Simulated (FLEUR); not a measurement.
Short convergence ladders for InSb (R3m, 2 atoms in the cell)

```xyz
2
Lattice="0.0000 3.2303 3.2303 3.2303 0.0000 3.2303 3.2303 3.2303 0.0000" Properties=species:S:1:pos:R:3 pbc="T T T"
In     0.0289     0.0289     0.0289
Sb     1.6151     1.6151     1.6151
```

Base method: FLEUR with LDA (Vosko-Wilk-Nusair), all-electron FLAPW (FLEUR), scalar-relativistic valence.

Base settings: Kmax = 4.3 1/bohr; GmaxXC = 17.2 1/bohr; xcFunctional = vwn; jspins = 1; l_soc = F; mode = hist; fermiSmearingEnergy = 0.00036749 Htr; mesh (inpgen div1-3) = 3 3 3; inpgen gamma flag = false; Gmax = 17.2 1/bohr.

Core times come from one kind of shared machine, to one figure; runs under 30 s give none.

**The k-point mesh**

Moved along: kpt_gamma.

The second cell is the first with its lattice scaled by 0.98.

Only quantities that move along the ladder and can be compared are tabulated.

| kpt_div | free energy less the last step's (meV/atom) | energy of the compressed cell less the first (meV/atom) | largest difference of a force vector from the last step's (eV/Å) | core time / last (rough) |
|---|---|---|---|---|
| 2 2 2 | 1001.67 | 105.22 | 0.268 | 0.1 |
| 3 3 3 | 245.53 | 38.28 | 0.067 | 0.2 |
| 4 4 4 | 76.28 | 23.73 | 0.025 | 0.3 |
| 6 6 6 | 9.58 | 17.44 | 0.005 | 0.5 |
| 8 8 8 | 0.00 | 16.73 | 0.000 | 1 |

Coarsest kpt_div that holds the forces within 0.02 eV/Å of the last step, with all finer ones: 6 6 6; the step before is off by 0.025 eV/Å.

Coarsest kpt_div that holds the energy of the compressed cell less the first within 2 meV/atom of the last step, with all finer ones: 6 6 6; the step before is off by 7.0 meV/atom.

Coarsest kpt_div that holds the free energy within 5 meV/atom: not settled: the last two steps still differ by 9.6 meV/atom, over half the tolerance, so the ladder does not show it.

**The k-point mesh at a smearing width of 0.02 eV**

In this ladder: fermiSmearingEnergy = 0.00073499 Htr. Moved along: kpt_gamma.

Only quantities that move along the ladder and can be compared are tabulated.

| kpt_div | free energy less the last step's (meV/atom) | largest difference of a force vector from the last step's (eV/Å) | core time / last (rough) |
|---|---|---|---|
| 3 3 3 | 245.05 | 0.067 | 0.10 |
| 5 5 5 | 26.65 | 0.011 | 0.3 |
| 6 6 6 | 9.55 | 0.005 | 0.5 |
| 8 8 8 | 0.00 | 0.000 | 1 |

Coarsest kpt_div that holds the free energy within 5 meV/atom: not settled: the last two steps still differ by 9.5 meV/atom, over half the tolerance, so the ladder does not show it.

On the base run: the starting cell has typed, rounded lattice constants, without a prior relaxation at this level. Its lattice was rescaled by up to half a per cent. One atom was moved a little off its site on purpose. Values depend on the basis (sphere radii, cutoffs, local orbitals), which need not be converged. No gap is read from this output.
